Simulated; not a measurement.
## Pressure series in PbS

Take PbS in the rock salt structure (space group Fm-3m, No. 225; a = 5.9742 Å) as the base.

Cell and atoms are relaxed at each pressure.

Calculations: Kohn–Sham DFT with the r2SCAN functional, run with PAW and 500 eV plane waves, scalar-relativistic without spin-orbit coupling.

```csv
variant,shortest interatomic distance,density
base,2.987 Å,7.45 g/cm³
pressure −2 GPa,3.025 Å,?
pressure −1 GPa,3.005 Å,7.32 g/cm³
pressure 3 GPa,2.941 Å,7.81 g/cm³
pressure 7 GPa,2.891 Å,?
pressure 50 GPa,2.625 Å,10.99 g/cm³
pressure 75 GPa,2.542 Å,12.09 g/cm³
pressure 100 GPa,?,?
```

Task: Fill in the withheld entries from the trend.

Result: 
- pressure −2 GPa, density: 7.18 g/cm³
- pressure 7 GPa, density: 8.22 g/cm³
- pressure 100 GPa, shortest interatomic distance: 2.481 Å
- pressure 100 GPa, density: 13.01 g/cm³

The mesh was chosen for an insulator and is coarse for the gapless case. Load acts through the strain it causes; cell and atoms are relaxed under it. Stability against distortions was not tested. Competing high-pressure phases were not computed. The final runs are not spin-polarised.
